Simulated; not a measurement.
# Response to strain in Ag

The reference is Ag in the fcc (Cu type) structure (space group Fm-3m, No. 225; a = 4.148 Å; relaxed with 0.1 eV smearing). Axes: x, y, z lie along the cube axes.

Strains are applied to the cell and any free atomic positions relax; under biaxial strain the out-of-plane vector relaxes too.

Method: PBE, no spin-orbit coupling.

```json
[
 {"biaxial strain, plane normal [001], relaxed out of plane (%)": "0", "out-of-plane strain (%)": "0.00"},
 {"biaxial strain, plane normal [001], relaxed out of plane (%)": "0.5", "out-of-plane strain (%)": "-0.75"},
 {"biaxial strain, plane normal [001], relaxed out of plane (%)": "1", "out-of-plane strain (%)": "-1.50"},
 {"biaxial strain, plane normal [001], relaxed out of plane (%)": "1.5", "out-of-plane strain (%)": "?"},
 {"biaxial strain, plane normal [001], relaxed out of plane (%)": "2", "out-of-plane strain (%)": "-3.00"},
 {"biaxial strain, plane normal [001], relaxed out of plane (%)": "2.5", "out-of-plane strain (%)": "-3.76"},
 {"biaxial strain, plane normal [001], relaxed out of plane (%)": "3", "out-of-plane strain (%)": "-4.54"}
]
```

Question: Fit ε⊥ = −νε + γε² (strains in %) to the rows shown and predict the withheld row.

Answer: Least squares on the printed values gives ν = 1.49 (the biaxial Poisson response) and γ = -0.009 (largest residual 0.01 %); this predicts -2.25 %, and the run gives -2.24 %, in agreement.

Whether these cells are dynamically stable was not tested.
